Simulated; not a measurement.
Start of a relaxation of BP-ML on BP-ML on BP-ML on BP-ML (BP-ML is planar boron phosphide; facing B atop B, which symmetry holds and which is mostly a maximum against sliding; BP-ML a predicted or substrate-bound sheet, here free):

```yaml
crystal:
  lattice:
    - [3.20577, 0.00000, 0.00000]
    - [-1.60289, 2.77628, 0.00000]
    - [0.00000, 0.00000, 28.05000]
  atoms:
    - { symbol: B, position: [0.33333, 0.66667, 0.32086] }
    - { symbol: P, position: [0.66667, 0.33333, 0.32086] }
    - { symbol: B, position: [0.33333, 0.66667, 0.44029] }
    - { symbol: P, position: [0.00000, 0.00000, 0.44029] }
    - { symbol: B, position: [0.33333, 0.66667, 0.55971] }
    - { symbol: P, position: [0.66667, 0.33333, 0.55971] }
    - { symbol: B, position: [0.33333, 0.66667, 0.67914] }
    - { symbol: P, position: [0.00000, 0.00000, 0.67914] }
```

Method: PBE+D3(BJ) (plane waves to 420 eV, PAW). Scalar-relativistic, without spin–orbit coupling. Its k-point mesh 12×12×1, Fermi–Dirac width 0.01 eV. A dipole correction is on.

Held fixed: the whole cell; free forces relaxed under 0.012 eV/Å.

Problem. What does it relax into, and how much energy is released?

Solution. The energy falls by 0.014 eV, and the end has space group P-3m1, which the start had and the run cannot lower; the largest move of an atom within the cell is 0.193 Å (P8).

```yaml
crystal:
  lattice:
    - [3.20577, 0.00000, 0.00000]
    - [-1.60289, 2.77628, 0.00000]
    - [0.00000, 0.00000, 28.05000]
  atoms:
    - { symbol: B, position: [0.33333, 0.66667, 0.31400] }
    - { symbol: P, position: [0.66667, 0.33333, 0.31397] }
    - { symbol: B, position: [0.33333, 0.66667, 0.43821] }
    - { symbol: P, position: [0.00000, 0.00000, 0.43818] }
    - { symbol: B, position: [0.33333, 0.66667, 0.56179] }
    - { symbol: P, position: [0.66667, 0.33333, 0.56182] }
    - { symbol: B, position: [0.33333, 0.66667, 0.68600] }
    - { symbol: P, position: [0.00000, 0.00000, 0.68603] }
```
